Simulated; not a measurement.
```xyz
24
Lattice="-0.2075 5.7809 5.6164 -0.1474 -5.7403 5.5680 5.6891 -5.7993 -0.2076" Properties=species:S:1:pos:R:3 pbc="T T T"
La    -0.2014    -4.2398     6.6267
La    -0.2512     1.5096     6.8485
La     5.5525    -7.4436     3.7362
Hf     5.5650    -1.7340     3.7475
Hf     2.6048     1.9509     3.9132
La     2.7317    -4.1237     3.8545
La     2.6201    -1.5534     6.5856
La     2.7111    -7.2987     6.6978
F      1.5586    -5.3804     8.2841
F      1.5932     0.2437     7.8473
F      3.9855    -5.7296     5.1523
F      3.4764     0.3707     5.0685
F      0.9527    -0.1358     5.3727
O      0.8626    -6.0765     5.1505
F      4.4393    -5.9336     2.2547
O      4.5614    -6.1865     8.0120
O      3.7909    -3.1196     8.0455
O      4.2488    -3.1216     2.4245
O      1.2737     2.6329     5.2277
O      1.2775    -2.9851     5.3360
O      4.0165    -8.5824     5.0810
O      4.2328    -2.5854     5.1165
O      1.1638    -2.6134     8.2792
O      1.2923    -2.7313     2.4986
```

The numbers are results of r2SCAN (plane waves to 500 eV, PAW), not measurements. Spin–orbit coupling is left out. Its k-point mesh 4×4×4, Fermi–Dirac width 0.01 eV.

Give the composition and order of this alloy cell, and its volume, bond lengths and gap.

A 24-atom cell of (Hf,La)(O,F)O started in the polar orthorhombic (Pca2_1) structure, site fractions Hf 0.250, La 0.750, O 0.250, F 0.750, short-range order -0.17 among the nearest mixed sites of the first mixed sublattice (0 is random, a negative value favours unlike neighbours), space group P1 at the end, its cell sheared by up to 4° against the end member's.
volume per atom: 15.18 Å³
La–O bonds (within 1.22 times the sum of covalent radii): 2.476 Å on average, from 2.305 to 2.998 (29)
F–La bonds (within 1.22 times the sum of covalent radii): 2.565 Å on average, from 2.345 to 2.987 (19)
Hf–O bonds (within 1.22 times the sum of covalent radii): 2.126 Å on average, from 1.991 to 2.372 (10)
F–Hf bonds (within 1.22 times the sum of covalent radii): 2.164 Å on average, from 2.143 to 2.185 (2)
check of the structure type: not passed: over a tenth of the atoms count other neighbours than the ideal type within 1.2 times their shortest bond (scaled by covalent radii), so no mixing enthalpy is given
r2SCAN gap over the mesh and listed points off it: 4.63 eV
